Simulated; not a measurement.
The reference is YN in the rock salt structure (space group Fm-3m, No. 225; a = 4.906 Å).

(Cell as relaxed with PBE.)

Levels (PAW): PBE (420 eV, spin-orbit coupling left out); r2SCAN (500 eV, no spin-orbit coupling).

Each level relaxes its own structure.

```
base                      PBE    r2SCAN
-------------------  --------  --------
volume per atom      14.76 Å³  14.67 Å³
lattice parameter a   4.906 Å   4.896 Å
band gap              0.21 eV   0.58 eV
```

It is then changed as follows: Rb takes the place of Y on all its sites, then cell and atoms are relaxed.

```json
[
 {"quantity": "magnetic state", "PBE": "ferromagnetic", "r2SCAN": "___"},
 {"quantity": "lattice parameter a", "PBE": "6.096 Å", "r2SCAN": "___"}
]
```

What does r2SCAN give?


- magnetic state, r2SCAN: ferromagnetic
- lattice parameter a, r2SCAN: 6.025 Å

PBE's lattice parameter a lies 0.0716 Å above r2SCAN's (1.2 %); the two agree on the magnetic state. Neither level is exact; r2SCAN is the comparison here, not a measurement.

Other magnetic orders, which the real material may have, were not ruled out. Stability against distortions was not tested. As relaxed here, RbN is a hypothetical phase, not in the database extracts checked. A zero or small gap of YN can be the functional's error rather than a property of the material.
